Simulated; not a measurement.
Cell A: a supercell of 72 sites of SiC (4H, P6₃mc) with one empty Si site amid 4 C; H off the lattice sites (1 C at 1.11 Å); the closest two of these centres are 0.9 Å apart; an odd number of electrons; spin state with PBE: net moment 1.0 μB a cell, k-point mesh 3×3×2.
```yaml
crystal:
  lattice:
    - [9.28236, 0.00000, 0.00000]
    - [-4.64118, 8.03876, 0.00000]
    - [0.00000, 0.00000, 10.12934]
  atoms:
    - { symbol: Si, position: [0.22171, 0.11019, 0.93840] }
    - { symbol: Si, position: [0.11135, 0.22489, 0.43622] }
    - { symbol: Si, position: [0.99980, 0.00020, 0.68800] }
    - { symbol: Si, position: [0.99993, 0.00007, 0.18809] }
    - { symbol: C, position: [0.22133, 0.10989, 0.75093] }
    - { symbol: C, position: [0.11060, 0.22203, 0.24929] }
    - { symbol: C, position: [0.99997, 0.00003, 0.50065] }
    - { symbol: C, position: [0.99985, 0.00015, 0.00090] }
    - { symbol: Si, position: [0.22222, 0.44435, 0.93818] }
    - { symbol: Si, position: [0.11079, 0.55542, 0.43777] }
    - { symbol: Si, position: [0.00010, 0.33351, 0.68773] }
    - { symbol: Si, position: [0.00000, 0.33351, 0.18748] }
    - { symbol: C, position: [0.22205, 0.44475, 0.75002] }
    - { symbol: C, position: [0.11094, 0.55533, 0.24998] }
    - { symbol: C, position: [0.99960, 0.33361, 0.50023] }
    - { symbol: C, position: [0.99992, 0.33339, 0.00028] }
    - { symbol: Si, position: [0.22177, 0.77823, 0.93802] }
    - { symbol: Si, position: [0.11105, 0.88895, 0.43779] }
    - { symbol: Si, position: [0.99987, 0.66699, 0.68774] }
    - { symbol: Si, position: [0.00029, 0.66662, 0.18811] }
    - { symbol: C, position: [0.22166, 0.77834, 0.75060] }
    - { symbol: C, position: [0.11106, 0.88894, 0.24976] }
    - { symbol: C, position: [0.00080, 0.66684, 0.50044] }
    - { symbol: C, position: [0.00009, 0.66658, 0.00086] }
    - { symbol: Si, position: [0.55542, 0.11108, 0.93775] }
    - { symbol: Si, position: [0.44567, 0.22308, 0.43682] }
    - { symbol: Si, position: [0.33301, 0.00013, 0.68774] }
    - { symbol: Si, position: [0.33338, 0.99971, 0.18811] }
    - { symbol: C, position: [0.55534, 0.11120, 0.74962] }
    - { symbol: C, position: [0.44479, 0.22154, 0.24951] }
    - { symbol: C, position: [0.33316, 0.99920, 0.50044] }
    - { symbol: C, position: [0.33342, 0.99991, 0.00086] }
    - { symbol: Si, position: [0.55556, 0.44444, 0.93825] }
    - { symbol: H, position: [0.39400, 0.60600, 0.46900] }
    - { symbol: Si, position: [0.33358, 0.33421, 0.68842] }
    - { symbol: Si, position: [0.33287, 0.33158, 0.18881] }
    - { symbol: C, position: [0.55558, 0.44442, 0.74994] }
    - { symbol: C, position: [0.44500, 0.55500, 0.23056] }
    - { symbol: C, position: [0.32172, 0.30980, 0.50618] }
    - { symbol: C, position: [0.33287, 0.33229, 0.99974] }
    - { symbol: Si, position: [0.55565, 0.77778, 0.93818] }
    - { symbol: Si, position: [0.44458, 0.88921, 0.43777] }
    - { symbol: Si, position: [0.33264, 0.66736, 0.68915] }
    - { symbol: Si, position: [0.33272, 0.66728, 0.18852] }
    - { symbol: C, position: [0.55525, 0.77795, 0.75002] }
    - { symbol: C, position: [0.44467, 0.88906, 0.24998] }
    - { symbol: C, position: [0.32880, 0.67120, 0.50385] }
    - { symbol: C, position: [0.33300, 0.66700, 0.99970] }
    - { symbol: Si, position: [0.88881, 0.11119, 0.93786] }
    - { symbol: Si, position: [0.77777, 0.22223, 0.43750] }
    - { symbol: Si, position: [0.66649, 0.99990, 0.68773] }
    - { symbol: Si, position: [0.66649, 0.00000, 0.18748] }
    - { symbol: C, position: [0.88870, 0.11130, 0.74971] }
    - { symbol: C, position: [0.77784, 0.22216, 0.24947] }
    - { symbol: C, position: [0.66639, 0.00040, 0.50023] }
    - { symbol: C, position: [0.66661, 0.00008, 0.00028] }
    - { symbol: Si, position: [0.88892, 0.44458, 0.93775] }
    - { symbol: Si, position: [0.77692, 0.55433, 0.43682] }
    - { symbol: Si, position: [0.66655, 0.33345, 0.68763] }
    - { symbol: Si, position: [0.66679, 0.33321, 0.18746] }
    - { symbol: C, position: [0.88880, 0.44466, 0.74962] }
    - { symbol: C, position: [0.77846, 0.55521, 0.24951] }
    - { symbol: C, position: [0.66692, 0.33308, 0.50025] }
    - { symbol: C, position: [0.66672, 0.33328, 0.00025] }
    - { symbol: Si, position: [0.88981, 0.77829, 0.93840] }
    - { symbol: Si, position: [0.77511, 0.88865, 0.43622] }
    - { symbol: Si, position: [0.66579, 0.66642, 0.68842] }
    - { symbol: Si, position: [0.66842, 0.66713, 0.18881] }
    - { symbol: C, position: [0.89011, 0.77867, 0.75093] }
    - { symbol: C, position: [0.77797, 0.88940, 0.24929] }
    - { symbol: C, position: [0.69020, 0.67828, 0.50618] }
    - { symbol: C, position: [0.66771, 0.66713, 0.99974] }
```

Cell B: a supercell of 72 sites of SiC (4H, P6₃mc) with H off the lattice sites (1 C at 1.12 Å); an odd number of electrons; spin state with PBE: no moments, k-point mesh 3×3×2.
```
CELL_PARAMETERS angstrom
      9.28236     0.00000     0.00000
     -4.64118     8.03876     0.00000
      0.00000     0.00000    10.12934
ATOMIC_POSITIONS crystal
  Si 0.22229 0.11134 0.93786
  Si 0.10946 0.22089 0.43768
  Si 0.00096 0.00147 0.68858
  Si 0.00007 0.99937 0.18828
  C  0.22294 0.11225 0.74969
  C  0.11049 0.22139 0.25002
  C  0.99838 0.99733 0.50099
  C  0.99997 0.00026 0.00103
  Si 0.22202 0.44464 0.93782
  Si 0.11064 0.55461 0.43750
  Si 0.00018 0.33369 0.68795
  Si 0.99976 0.33286 0.18765
  C  0.22229 0.44524 0.74984
  C  0.11090 0.55513 0.24977
  C  0.99969 0.33272 0.50050
  C  0.00006 0.33344 0.00043
  Si 0.22260 0.77854 0.93732
  Si 0.11248 0.88953 0.43746
  Si 0.00085 0.66705 0.68828
  Si 0.00150 0.66718 0.18666
  C  0.22277 0.77887 0.74946
  C  0.11136 0.88869 0.24978
  C  0.00245 0.66794 0.50062
  C  0.00064 0.66693 0.99998
  Si 0.55572 0.11134 0.93786
  Si 0.44439 0.22211 0.43669
  Si 0.33387 0.00107 0.68760
  Si 0.33340 0.00013 0.18735
  C  0.55598 0.11225 0.74969
  C  0.44455 0.22243 0.24921
  C  0.33398 0.00130 0.50029
  C  0.33351 0.00036 0.00004
  Si 0.55536 0.44406 0.93856
  Si 0.43266 0.55364 0.43246
  Si 0.33273 0.33415 0.68830
  Si 0.33222 0.33195 0.18700
  C  0.55651 0.44636 0.74979
  C  0.44328 0.55514 0.24791
  C  0.33287 0.33393 0.49981
  C  0.33313 0.33344 0.99998
  Si 0.55521 0.77856 0.93932
  Si 0.44372 0.88953 0.43746
  Si 0.33286 0.66705 0.68828
  Si 0.33234 0.66718 0.18666
  C  0.55507 0.77981 0.75112
  C  0.44400 0.88869 0.24978
  C  0.33216 0.66794 0.50062
  C  0.33296 0.66693 0.99998
  Si 0.88903 0.11140 0.93822
  Si 0.77809 0.22089 0.43768
  Si 0.66717 0.00147 0.68858
  Si 0.66596 0.99937 0.18828
  C  0.88914 0.11162 0.75013
  C  0.77756 0.22139 0.25002
  C  0.66562 0.99733 0.50099
  C  0.66696 0.00026 0.00103
  Si 0.88929 0.44464 0.93782
  Si 0.78765 0.55364 0.43246
  Si 0.66809 0.33415 0.68830
  Si 0.66640 0.33195 0.18700
  C  0.88962 0.44524 0.74984
  C  0.77853 0.55514 0.24791
  C  0.66772 0.33393 0.49981
  C  0.66697 0.33344 0.99998
  Si 0.89001 0.77856 0.93932
  Si 0.77881 0.89096 0.43768
  Si 0.66953 0.67239 0.69855
  Si 0.66621 0.66575 0.18737
  C  0.89140 0.77981 0.75112
  C  0.77661 0.88655 0.25143
  C  0.66311 0.65956 0.50254
  C  0.66673 0.66680 0.00026
  H  0.59717 0.52768 0.53829
```

Cell C: a supercell of 72 sites of SiC (4H, P6₃mc) with H off the lattice sites (3 Si at 1.93 Å and 6 C at 2.14–2.29 Å); an odd number of electrons; spin state with PBE: net moment 1.0 μB a cell, k-point mesh 3×3×2.
```yaml
crystal:
  lattice:
    - [9.28236, 0.00000, 0.00000]
    - [-4.64118, 8.03876, 0.00000]
    - [0.00000, 0.00000, 10.12934]
  atoms:
    - { symbol: Si, position: [0.22205, 0.11084, 0.93750] }
    - { symbol: Si, position: [0.11059, 0.22195, 0.43784] }
    - { symbol: Si, position: [0.00002, 0.99996, 0.68754] }
    - { symbol: Si, position: [0.99999, 0.99999, 0.18769] }
    - { symbol: C, position: [0.22209, 0.11078, 0.74973] }
    - { symbol: C, position: [0.11098, 0.22215, 0.24960] }
    - { symbol: C, position: [0.00004, 0.99995, 0.50007] }
    - { symbol: C, position: [0.99997, 0.00001, 0.00027] }
    - { symbol: Si, position: [0.22205, 0.44453, 0.93750] }
    - { symbol: Si, position: [0.11117, 0.55568, 0.43770] }
    - { symbol: Si, position: [0.00002, 0.33337, 0.68754] }
    - { symbol: Si, position: [0.99999, 0.33332, 0.18769] }
    - { symbol: C, position: [0.22209, 0.44462, 0.74973] }
    - { symbol: C, position: [0.11108, 0.55549, 0.24952] }
    - { symbol: C, position: [0.00004, 0.33340, 0.50007] }
    - { symbol: C, position: [0.99997, 0.33327, 0.00027] }
    - { symbol: Si, position: [0.22222, 0.77777, 0.93711] }
    - { symbol: Si, position: [0.11117, 0.88881, 0.43770] }
    - { symbol: Si, position: [0.99996, 0.66664, 0.68730] }
    - { symbol: Si, position: [0.00101, 0.66716, 0.18735] }
    - { symbol: C, position: [0.22222, 0.77777, 0.74916] }
    - { symbol: C, position: [0.11108, 0.88890, 0.24952] }
    - { symbol: C, position: [0.99978, 0.66655, 0.49993] }
    - { symbol: C, position: [0.00017, 0.66674, 0.00002] }
    - { symbol: Si, position: [0.55545, 0.11084, 0.93750] }
    - { symbol: Si, position: [0.44546, 0.22425, 0.43790] }
    - { symbol: Si, position: [0.33334, 0.00002, 0.68730] }
    - { symbol: Si, position: [0.33282, 0.99898, 0.18735] }
    - { symbol: C, position: [0.55536, 0.11078, 0.74973] }
    - { symbol: C, position: [0.44410, 0.22153, 0.24841] }
    - { symbol: C, position: [0.33344, 0.00020, 0.49993] }
    - { symbol: C, position: [0.33324, 0.99981, 0.00002] }
    - { symbol: Si, position: [0.55555, 0.44443, 0.93757] }
    - { symbol: Si, position: [0.44546, 0.55452, 0.43790] }
    - { symbol: Si, position: [0.33286, 0.33309, 0.68860] }
    - { symbol: Si, position: [0.33253, 0.33293, 0.18667] }
    - { symbol: C, position: [0.55555, 0.44443, 0.74969] }
    - { symbol: C, position: [0.44410, 0.55589, 0.24841] }
    - { symbol: C, position: [0.33072, 0.33202, 0.50214] }
    - { symbol: C, position: [0.33310, 0.33321, 0.99971] }
    - { symbol: Si, position: [0.55545, 0.77793, 0.93750] }
    - { symbol: Si, position: [0.44430, 0.88881, 0.43770] }
    - { symbol: Si, position: [0.33334, 0.66664, 0.68730] }
    - { symbol: Si, position: [0.33282, 0.66716, 0.18735] }
    - { symbol: C, position: [0.55536, 0.77789, 0.74973] }
    - { symbol: C, position: [0.44449, 0.88890, 0.24952] }
    - { symbol: C, position: [0.33344, 0.66655, 0.49993] }
    - { symbol: C, position: [0.33324, 0.66674, 0.00002] }
    - { symbol: Si, position: [0.88888, 0.11110, 0.93753] }
    - { symbol: Si, position: [0.77803, 0.22195, 0.43784] }
    - { symbol: Si, position: [0.66661, 0.99996, 0.68754] }
    - { symbol: Si, position: [0.66666, 0.99999, 0.18769] }
    - { symbol: C, position: [0.88888, 0.11110, 0.74945] }
    - { symbol: C, position: [0.77783, 0.22215, 0.24960] }
    - { symbol: C, position: [0.66658, 0.99995, 0.50007] }
    - { symbol: C, position: [0.66671, 0.00001, 0.00027] }
    - { symbol: Si, position: [0.88915, 0.44453, 0.93750] }
    - { symbol: Si, position: [0.77573, 0.55452, 0.43790] }
    - { symbol: Si, position: [0.66689, 0.33309, 0.68860] }
    - { symbol: Si, position: [0.66706, 0.33292, 0.18667] }
    - { symbol: C, position: [0.88920, 0.44462, 0.74973] }
    - { symbol: C, position: [0.77845, 0.55589, 0.24841] }
    - { symbol: C, position: [0.66796, 0.33202, 0.50215] }
    - { symbol: C, position: [0.66677, 0.33321, 0.99971] }
    - { symbol: Si, position: [0.88915, 0.77793, 0.93750] }
    - { symbol: Si, position: [0.77803, 0.88939, 0.43784] }
    - { symbol: Si, position: [0.66689, 0.66712, 0.68860] }
    - { symbol: Si, position: [0.66706, 0.66745, 0.18667] }
    - { symbol: C, position: [0.88920, 0.77789, 0.74973] }
    - { symbol: C, position: [0.77783, 0.88900, 0.24960] }
    - { symbol: C, position: [0.66796, 0.66926, 0.50214] }
    - { symbol: C, position: [0.66677, 0.66688, 0.99971] }
    - { symbol: H, position: [0.55556, 0.44443, 0.36304] }
```

Computed with an electronic-structure code (plane waves, PAW), the program's default PAW set, cutoff 420 eV. The structures are at rest with PBE, within the held lattices. Neutral cells; Fermi-Dirac smearing of at most 0.05 eV in the solids, energies taken to zero width. Larger cells are relaxed from a start prepared with the learned potential CHGNet, on a coarser mesh till forces fall under 0.03 eV/Å, which some starts already meet. No structure search was made; lower ones may exist. Spin states are those reached from the starting moments, not proven ground states. Values are for these cell sizes. A dispersion term ran beside these levels; it doesn't touch the electrons. Electrons of density maxima off the nuclei are shared among the atoms. Mean over the atoms, with the range where they differ; positive means electrons lost.

Order them by Bader charge of H (e) (highest first) at the level PBE.

B (0.18), A (0.10), C (-0.17)

The program is a quantum-chemistry and plane-wave code.
